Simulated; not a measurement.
Structures of equal composition on the (100) surface of germanium: 1 pair of surface atoms bonded, Sn on one of 2 atoms of the third shell, no caps; 1 pair of surface atoms bonded, Sn on one of 2 surface atoms, no caps; 1 pair of surface atoms bonded, Sn on one of 2 atoms under the surface, no caps. The slabs share one bottom face, and each structure is named by its start. These are constructed structures in small cells; real faces may alloy, dewet or reconstruct in larger ones, and not all known structures of the face are among them. Fermi-Dirac smearing of 0.025 eV. Bottom of the slabs: built like the top, H on every dangling bond, free. Relaxed from the named starts with such symmetry as they have, on meshes of like density; energies extrapolated to zero smearing; no spin-orbit coupling, no U. Spin-polarised runs, if any, are marked in brackets, and their order is one that fits the cell; the others ran without spin. Where a second, spin-polarised start was run, the lower counts.

These are PBE (plane waves to 420 eV, PAW) values and carry that method's errors.

Question: Put the candidates in order of energy per 1x1 cell, lowest first, for PBE.

Answer: 1 pair of surface atoms bonded, Sn on one of 2 surface atoms, no caps (0.000 eV, no gap over 0.04 eV on the mesh), 1 pair of surface atoms bonded, Sn on one of 2 atoms under the surface, no caps (0.070 eV, a narrow gap of 0.05 eV by band count), 1 pair of surface atoms bonded, Sn on one of 2 atoms of the third shell, no caps (0.086 eV, no gap over 0.04 eV on the mesh)
